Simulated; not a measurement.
## A constructed model of the (111) surface of fcc Ir, a layer of Zn in place of the third plane (bottom of the slab: a bare face, its two planes held)

All values below come from PBE (plane waves to 420 eV, PAW).

Set-up: 6 atoms, 10.9 Å thick at the start with caps and adatoms (thin: gaps and levels are the slab's own); mesh 16x16x1; 0.1 eV smearing; dipole correction on; 2 atoms held, the rest relaxed; symmetry of the start imposed; no spin, no spin-orbit, no U. In PBE it lies 0.33 eV a 1x1 cell over the lowest computed structure of the same composition (a layer of Zn in place of the second plane).

* **work function of the top face**: 5.60 eV
* **energy released by relaxation**: 0.056 eV
* **cost**: very roughly 60 core-seconds
